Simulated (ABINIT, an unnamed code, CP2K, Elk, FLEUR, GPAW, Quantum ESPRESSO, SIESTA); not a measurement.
BaZrO₃ (Pm-3m, 5 atoms in the cell) computed with different codes at matched settings

Self-consistent single point, at a second geometry (lattice scaled by 0.98). First geometry:

```yaml
crystal:
  lattice:
    - [4.21239, 0.00000, 0.00000]
    - [0.00000, 4.21239, 0.00000]
    - [0.00000, 0.00000, 4.21239]
  atoms:
    - { symbol: Ba, position: [0.00000, 0.00000, 0.00000] }
    - { symbol: Zr, position: [0.50000, 0.50000, 0.50000] }
    - { symbol: O, position: [0.50000, 0.00000, 0.50000] }
    - { symbol: O, position: [0.00000, 0.50000, 0.50000] }
    - { symbol: O, position: [0.50000, 0.50000, 0.00000] }
```

Shared settings, as the unnamed code writes them: kpoints.mp_grid.grid = 8 8 8; scf.occupations.method = fermi_dirac; scf.occupations.width = 0.05 eV. Potentials and cutoffs stand in the table.

| code | model | ΔF from the first geometry (meV/atom) | pressure (GPa) | gap on the mesh (eV) | cutoff |
|---|---|---|---|---|---|
| Quantum ESPRESSO | PBEsol, PseudoDojo standard norm-conserving (PBESOL) pseudopotentials | 6.0 | 6.43 | 3.261 | 85 Ry |
| FLEUR | PBEsol, all-electron FLAPW (FLEUR), scalar-relativistic valence | 5.6 | – | 3.246 | Kmax 4.6 1/bohr |
| unnamed code | PBEsol, PAW files made with PBE | 7.3 | 6.38 | 3.261 | default |
| ABINIT | PBEsol, norm-conserving pseudopotentials (PseudoDojo nc-sr-04 PBEsol standard) | 6.0 | 6.42 | 3.261 | 1143 eV |
| SIESTA | GGA PBEsol, numerical atomic orbitals DZP, PseudoDojo PBEsol standard norm-conserving potentials (rewritten from UPF to PSML) | 32.4 | 11.63 | 3.167 | grid 300 Ry |
| CP2K | PBEsol, GPW, DZVP-MOLOPT-SR-GTH basis, GTH-PBE potentials (GTH_POTENTIALS) | 17.5 | 8.86 | 3.111 | grid 500 Ry |
| Elk | PBEsol, all-electron FP-LAPW, Elk's shipped species files, default APW+lo basis | 9.1 | – | 3.222 | rgkmax 7 |
| GPAW | PBEsol, GPAW PAW datasets PBEsol (made by gpaw-setup) | 6.2 | – | 3.205 | 950 eV |

A dash marks a value that a program does not give, or that is left out as unsure.

Gaps are read on the mesh.

The spread over the programs that give each value: ΔF from the first geometry within 26.8 meV/atom; pressure within 5.25 GPa; gap on the mesh within 0.150 eV.

SIESTA and CP2K use small atom-centred bases, whose incompleteness enters pressures, forces and empty levels differently from a plane-wave cutoff. FLEUR and Elk treat all electrons, but the usual bases taken here (sphere radii, linearisation, local orbitals, empty states) were not tested for convergence, so the values are no reference for the others. The unnamed code's pressure is given at a fixed set of plane waves, as the other plane-wave codes print theirs; with its correction for the finite basis it is 6.73 GPa (the shift of 0.34 GPa shows how far the cutoff is from converged). The pressure of GPAW is left out: its cutoff lies under the one at which its stress was checked. In the pressure, SIESTA (by 5.21) and CP2K (by 2.44) lie more than 1 GPa from the median of the plane-wave programs. In the gap, CP2K (by 0.150) lies more than 0.12 eV from the median of the plane-wave programs.

The starting cell comes from a database of computed structures (which also holds hypothetical and non-ambient phases and stackings), without a prior relaxation at this level. For this run, on top of that: lattice scaled by 0.98.

Keys are those of the unnamed code.
